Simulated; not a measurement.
**GaN-ML (1×1) on TaS2 (1×1), started at antiparallel, no shift (TaS2 trigonal-prismatic (1H); facing Ga atop S, held by symmetry; GaN-ML a predicted or substrate-bound sheet, here free; layers strained to one cell)**

Methods: PBE+D3(BJ) (plane waves to 420 eV, PAW); PBE (plane waves to 420 eV, PAW); r2SCAN (plane waves to 500 eV, PAW). Geometries and values that name no level are of the first. Scalar-relativistic, without spin–orbit coupling; the runs are not spin-polarised. Its k-point mesh 15×15×1, Fermi–Dirac width 0.05 eV. A dipole correction is on.

| Quantity | Result |
|---|---|
| gap between facing atomic planes | 2.88 Å |
| step of the vacuum level across the stack (top less bottom) | -0.28 eV |
| in-plane strain of GaN-ML against the same sheet relaxed alone | +3.3 % |
| interaction energy of the frozen layers | -32.9 meV/Å² |
| interaction energy without the D3 term at this geometry | -3.3 meV/Å² |
| interaction energy at r2SCAN, without a dispersion term, at this geometry | -13.4 meV/Å² |
| spacing and interaction energy when relaxed at plain PBE (a flat surface, so the spacing is loose) | 3.3 Å and -4.4 meV/Å² |
| work functions of the lower and upper faces | 5.92 and 5.64 eV |
| electron and hole barriers of GaN-ML, by shifting the isolated sheet's edges rigidly with the potential inside it | 1.62 and -0.05 eV |
| work function of the free TaS2 face | 5.91 eV |
| electron barrier by the Schottky–Mott rule, from the layers frozen as in the stack | 2.39 eV |

```yaml
crystal:
  lattice:
    - [3.31285, 0.00000, 0.00000]
    - [-1.65642, 2.86901, 0.00000]
    - [0.00000, 0.00000, 24.49000]
  atoms:
    - { symbol: S, position: [0.66667, 0.33333, 0.37494] }
    - { symbol: Ta, position: [0.33333, 0.66667, 0.43873] }
    - { symbol: S, position: [0.66667, 0.33333, 0.50248] }
    - { symbol: Ga, position: [0.66667, 0.33333, 0.61991] }
    - { symbol: N, position: [0.33333, 0.66667, 0.62376] }
```
